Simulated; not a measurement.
Starting geometry of a relaxation of a model of amorphous Si$_{24}$O$_{45}$N$_{2}$, as a machine-learned potential (CHGNet) left it. It is a model cell: composition and starting density were chosen by hand, and all elements were melted together.

```
N2O45Si24
1.0
   10.23401     0.00000     0.00000
    0.00000    10.23401     0.00000
    0.00000     0.00000    10.23401
Si O N
24 45 2
Direct
  0.69464   0.43456   0.71386
  0.18026   0.67842   0.62159
  0.04363   0.77621   0.39325
  0.37478   0.34811   0.31674
  0.65725   0.03068   0.47622
  0.94186   0.57183   0.74372
  0.14059   0.87298   0.10268
  0.09853   0.14251   0.50788
  0.90877   0.25369   0.32425
  0.51991   0.53935   0.94999
  0.72671   0.98981   0.98958
  0.16119   0.39405   0.67634
  0.52793   0.27569   0.55214
  0.89251   0.52881   0.30599
  0.29542   0.06218   0.27385
  0.90786   0.80819   0.89957
  0.53479   0.86811   0.35302
  0.58574   0.57785   0.24313
  0.26170   0.41896   0.93248
  0.11112   0.38844   0.18471
  0.93054   0.95430   0.61802
  0.29080   0.70555   0.89136
  0.72657   0.06875   0.20304
  0.69589   0.14944   0.72433
  0.58879   0.58320   0.08245
  0.60983   0.04169   0.08838
  0.36347   0.20476   0.24229
  0.20933   0.56921   0.91174
  0.02049   0.86844   0.99520
  0.77065   0.21336   0.25555
  0.84298   0.03346   0.09441
  0.25682   0.79781   0.01814
  0.80119   0.54404   0.67544
  0.02188   0.43380   0.74681
  0.25170   0.75833   0.74278
  0.05520   0.05180   0.63474
  0.71389   0.06942   0.85425
  0.54175   0.17684   0.68486
  0.94909   0.65006   0.38890
  0.76887   0.28958   0.72863
  0.25361   0.33868   0.79427
  0.40796   0.95309   0.29704
  0.20619   0.07839   0.40974
  0.62276   0.18566   0.45940
  0.91155   0.88040   0.75450
  0.23240   0.41895   0.28716
  0.22965   0.52575   0.61280
  0.14131   0.28330   0.56554
  0.74137   0.54426   0.26950
  0.20286   0.01395   0.14968
  0.16704   0.35529   0.04060
  0.03148   0.25544   0.22277
  0.39444   0.30790   0.47424
  0.54538   0.92297   0.51330
  0.62433   0.47606   0.84837
  0.95465   0.15074   0.43613
  0.49587   0.44418   0.27891
  0.02409   0.67118   0.65260
  0.92178   0.64980   0.88257
  0.77270   0.04188   0.60613
  0.08625   0.81158   0.24261
  0.94935   0.87987   0.47893
  0.41292   0.42347   0.97952
  0.17932   0.75200   0.47887
  0.44592   0.66775   0.88706
  0.59103   0.41574   0.59417
  0.00065   0.50550   0.18671
  0.89697   0.39540   0.39583
  0.75846   0.83841   0.95138
  0.54139   0.71538   0.31445
  0.68763   0.96668   0.32801
```

Method: PBE, scalar-relativistic without spin-orbit coupling (plane waves to 420 eV, PAW). Sampling: the zone centre alone; Fermi-Dirac width 0.02 eV; no spin polarisation. The cell may change its shape at fixed volume.

Bonds are counted up to Si-Si 2.60 Å, Si-O 1.98 Å, Si-N 2.18 Å, O-O 1.58 Å, O-N 1.64 Å, N-N 1.70 Å. Two cations that share two anions don't count as bonded, nor two that share one unless they lie closer than Si-Si 2.38 Å.

**Question.** What does the relaxation do?

**Answer.** The energy falls by 6 meV/atom in 17 steps, and the largest force component goes from 0.86 to 0.011 eV/Å. The calculation finished and met its thresholds. Stress components of up to 0.0 GPa stay. Mean coordination at one set of cut-offs (metal atoms count anions alone where O, N, F or Cl are present): Si 4.00 to 4.00, O 2.02 to 2.02, N 2.50 to 2.50. A later run seeded with moments lost them.

**Question.** Which 6 atoms move most, and how (Å, apart from the cell's own change and a common shift)?

**Answer.** 
| atom | dx | dy | dz |
|---|---|---|---|
| O25 | -0.38 | 0.15 | 0.19 |
| O55 | 0.23 | 0.09 | 0.28 |
| O66 | -0.18 | 0.00 | 0.32 |
| N70 | 0.00 | -0.09 | 0.36 |
| O45 | 0.22 | 0.12 | -0.01 |
| O37 | 0.09 | 0.17 | 0.12 |
